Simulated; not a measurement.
Starting structure for a 2x2 cell of the 1x1 (110) surface of 3C silicon carbide (cut with top plane C + Si), relaxed from a rattled start.

```yaml
crystal:
  lattice:
    - [6.19426, 0.00000, 0.00000]
    - [0.00000, 8.76000, 0.00000]
    - [0.00000, 0.00000, 27.00000]
  atoms:
    - { symbol: C, position: [0.00000, 0.36841, 0.35704] }
    - { symbol: C, position: [0.00000, 0.86841, 0.35704] }
    - { symbol: C, position: [0.50000, 0.36841, 0.35704] }
    - { symbol: C, position: [0.50000, 0.86841, 0.35704] }
    - { symbol: Si, position: [0.25000, 0.27125, 0.36602] }
    - { symbol: Si, position: [0.25000, 0.77125, 0.36602] }
    - { symbol: Si, position: [0.75000, 0.27125, 0.36602] }
    - { symbol: Si, position: [0.75000, 0.77125, 0.36602] }
    - { symbol: C, position: [0.25000, 0.11854, 0.41341] }
    - { symbol: C, position: [0.25000, 0.61854, 0.41341] }
    - { symbol: C, position: [0.75000, 0.11854, 0.41341] }
    - { symbol: C, position: [0.75000, 0.61854, 0.41341] }
    - { symbol: Si, position: [0.00000, 0.99658, 0.41191] }
    - { symbol: Si, position: [0.00000, 0.49658, 0.41191] }
    - { symbol: Si, position: [0.50000, 0.99658, 0.41191] }
    - { symbol: Si, position: [0.50000, 0.49658, 0.41191] }
    - { symbol: C, position: [0.00000, 0.37268, 0.47117] }
    - { symbol: C, position: [0.00000, 0.87268, 0.47117] }
    - { symbol: C, position: [0.50000, 0.37268, 0.47117] }
    - { symbol: C, position: [0.50000, 0.87268, 0.47117] }
    - { symbol: Si, position: [0.25000, 0.24764, 0.47189] }
    - { symbol: Si, position: [0.25000, 0.74764, 0.47189] }
    - { symbol: Si, position: [0.75000, 0.24764, 0.47189] }
    - { symbol: Si, position: [0.75000, 0.74764, 0.47189] }
    - { symbol: C, position: [0.24346, 0.12696, 0.52930] }
    - { symbol: C, position: [0.25723, 0.62069, 0.52608] }
    - { symbol: C, position: [0.74911, 0.12012, 0.53026] }
    - { symbol: C, position: [0.75156, 0.61336, 0.52661] }
    - { symbol: Si, position: [0.00713, 0.00150, 0.52693] }
    - { symbol: Si, position: [0.99999, 0.50016, 0.52898] }
    - { symbol: Si, position: [0.50707, 0.99908, 0.52794] }
    - { symbol: Si, position: [0.49791, 0.50364, 0.52395] }
    - { symbol: C, position: [0.99888, 0.36869, 0.58395] }
    - { symbol: C, position: [0.00269, 0.86478, 0.58818] }
    - { symbol: C, position: [0.49899, 0.37232, 0.58884] }
    - { symbol: C, position: [0.50309, 0.86350, 0.58378] }
    - { symbol: Si, position: [0.26415, 0.24591, 0.58681] }
    - { symbol: Si, position: [0.25116, 0.74545, 0.58967] }
    - { symbol: Si, position: [0.75027, 0.24662, 0.58677] }
    - { symbol: Si, position: [0.75379, 0.74064, 0.58932] }
    - { symbol: C, position: [0.26230, 0.10966, 0.63840] }
    - { symbol: C, position: [0.25498, 0.63290, 0.64111] }
    - { symbol: C, position: [0.73990, 0.12172, 0.64141] }
    - { symbol: C, position: [0.74592, 0.61637, 0.64395] }
    - { symbol: Si, position: [0.99673, 0.02279, 0.63365] }
    - { symbol: Si, position: [0.99318, 0.51938, 0.63222] }
    - { symbol: Si, position: [0.50005, 0.01479, 0.63195] }
    - { symbol: Si, position: [0.51176, 0.52090, 0.63388] }
```

Calculation: PBE (plane waves to 420 eV, PAW).

Model: 48-atom slab, 7.7 Å thick at the start (thin: gaps and levels are the slab's own), 3x3x1 mesh, Fermi-Dirac 0.01 eV, dipole correction, 24 atoms held, the rest relaxed; no spin, no spin-orbit, no U. Held atoms (counted from 1): 1, 2, 3, 4, 5, 6, 7, 8, 9, 10, 11, 12, 13, 14, 15, 16, 17, 18, 19, 20, 21, 22, 23, 24.

**Question.** Which atoms move most when this structure relaxes, how far, and what energy is gained?

**Answer.** the energy falls by 1.58 eV. Moves over a fifth of the largest (Å, atoms counted from 1):

| atom | Δx | Δy | Δz |
|---|---|---|---|
| C41 | -0.08 | 0.08 | 0.12 |
| C42 | -0.03 | -0.13 | 0.05 |
| Si32 | 0.01 | -0.05 | 0.11 |
| C28 | -0.01 | 0.08 | 0.06 |
| C26 | -0.04 | 0.02 | 0.07 |
| C36 | -0.02 | 0.04 | 0.08 |
| Si37 | -0.09 | 0.01 | 0.03 |
| C43 | 0.06 | -0.03 | 0.04 |
| Si47 | 0.00 | 0.06 | 0.05 |
| C33 | 0.01 | 0.00 | 0.07 |
| C35 | 0.01 | -0.03 | -0.06 |
| Si40 | -0.02 | 0.05 | -0.03 |
| Si48 | -0.07 | 0.00 | 0.00 |
| C25 | 0.04 | -0.04 | -0.01 |
| Si29 | -0.04 | -0.03 | 0.03 |
| C34 | -0.02 | 0.03 | -0.04 |
| Si46 | 0.04 | 0.02 | 0.05 |
| Si31 | -0.04 | -0.01 | 0.00 |
| C27 | 0.01 | 0.02 | -0.04 |
| Si38 | -0.01 | 0.01 | -0.04 |
| Si39 | 0.00 | 0.00 | 0.04 |
| C44 | 0.02 | 0.02 | -0.03 |

Path of the relaxation:

```csv
step,E − E_final (eV)
1,1.581
2,0.489
3,0.001
4,0.001
5,0.000
```
